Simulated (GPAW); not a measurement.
One base run on SrMg14Cd (P-6m2, 16 atoms in the cell) and variants with one to three settings moved

```yaml
crystal:
  lattice:
    - [6.40493, 0.00000, 0.00000]
    - [-3.20247, 5.54683, 0.00000]
    - [0.00000, 0.00000, 10.33567]
  atoms:
    - { symbol: Sr, position: [0.00000, 0.00000, 0.00000] }
    - { symbol: Mg, position: [0.01169, 0.50584, 0.00000] }
    - { symbol: Mg, position: [0.49416, 0.98831, 0.00000] }
    - { symbol: Mg, position: [0.49416, 0.50584, 0.00000] }
    - { symbol: Mg, position: [0.99715, 0.49857, 0.50000] }
    - { symbol: Mg, position: [0.50143, 0.00285, 0.50000] }
    - { symbol: Mg, position: [0.50143, 0.49857, 0.50000] }
    - { symbol: Mg, position: [0.17042, 0.82958, 0.26263] }
    - { symbol: Mg, position: [0.65916, 0.82958, 0.73737] }
    - { symbol: Mg, position: [0.17042, 0.34084, 0.26263] }
    - { symbol: Mg, position: [0.17042, 0.82958, 0.73737] }
    - { symbol: Mg, position: [0.65916, 0.82958, 0.26263] }
    - { symbol: Mg, position: [0.17042, 0.34084, 0.73737] }
    - { symbol: Mg, position: [0.66667, 0.33333, 0.24456] }
    - { symbol: Mg, position: [0.66667, 0.33333, 0.75544] }
    - { symbol: Cd, position: [0.00000, 0.00000, 0.50000] }
```

Base run A: LDA (Perdew-Wang 92), GPAW PAW datasets LDA (gpaw-data 1.0.1) (GPAW), self-consistent single point.

Its settings: mode = pw; ecut = 800 eV; xc = LDA; kpts = 3 3 2; mesh shift (steps) = 0 0 0; occupations.name = methfessel-paxton; occupations.width = 0.2 eV; occupations.order = 0; nbands = -22; convergence.forces = 0.001 eV/Å; symmetry.symmorphic = false; symmetry.tolerance = 0.0005; maxiter = 150.

The starting cell comes from a database of computed structures (which also holds hypothetical and non-ambient phases and stackings), without a prior relaxation at this level. Its lattice was rescaled by a random factor within 2.5 % of one.

ΔF is the free energy per atom less that of run A. The 3 3 2 mesh of all runs but B is too coarse for converged free energies: the denser mesh and narrower smearing of run B together shift ΔF by more than the changes in runs C and D do, so the effect of smearing in run C holds for this mesh only.

Runs:
- B: kpts: 3 3 2 → 5 5 3; occupations.width: 0.2 eV → 0.1 eV
- C: occupations.width: 0.2 eV → 0.3 eV
- D: lattice scaled by 1.015
- E: symmetry.symmorphic: false → default; symmetry.tolerance: 0.0005 → default; symmetry: default → off
- F: mixer.beta: default → 0.05; mixer.weight: default → 1
- G: mixer.beta: default → 0.05; mixer.nmaxold: default → 8
- H: mixer.beta: default → 0.1
- I: convergence.forces: 0.001 eV/Å → 0.01 eV/Å

```
run  ΔF (meV/atom)  pressure (GPa)  largest force (eV/Å)  k-points
---  -------------  --------------  --------------------  --------
A             0.00           -0.03                 0.159         6
B            -27.6           -0.02                 0.153        10
C             -9.0            0.00                 0.137         6
D              5.3           -1.52                 0.140         6
E             0.00           -0.03                 0.159        18
F             0.00           -0.03                 0.159         6
G             0.00           -0.03                 0.159         6
H             0.00           -0.03                 0.159         6
I             0.00           -0.03                 0.159         6
```

Run C against A: The free energy falls by 9.0 meV/atom, the pressure moves little (-0.03 to 0.00 GPa) and the largest force goes from 0.159 to 0.137 eV/Å.

Run D against A: The free energy goes up by 5.3 meV/atom, the pressure goes from -0.03 to -1.52 GPa and the largest force goes from 0.159 to 0.140 eV/Å.
